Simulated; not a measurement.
Cubic perovskite RbCaF₃ (cubic form, which distorts at low temperature), treated with RPBE (plane waves, PAW).

Numerical settings: plane-wave cutoff 520 eV, 8×8×8 k mesh, Fermi–Dirac smearing 0.01 eV, scalar-relativistic PAW data made under PBE.

Properties against volume:

| V (Å³/atom) | P (GPa) | direct gap at Γ (eV) | smallest gap on the k mesh (eV) |
|---|---|---|---|
| 18.420 | 2.82 | 6.875 | 6.724 |
| 18.812 | 1.78 | 6.774 | 6.617 |
| 19.204 | 0.84 | 6.677 | 6.514 |
| 19.596 | 0.00 | 6.582 | 6.415 |
| 19.988 | -0.75 | 6.491 | 6.319 |
| 20.379 | -1.43 | 6.402 | 6.227 |
| 20.771 | -2.03 | 6.316 | 6.139 |

The fundamental gap (6.41 eV at the equilibrium volume, with added k points) lies elsewhere than Γ–Γ.

Note: the cell is over a tenth larger than the published one: the level's own overestimate first of all, though another phase or state, or a fault of the published cell, is possible; the relaxation could not lower the start's symmetry, so the cell can be a saddle point above a distorted one.

Spin–orbit coupling is not included.

The program is an electronic-structure code.
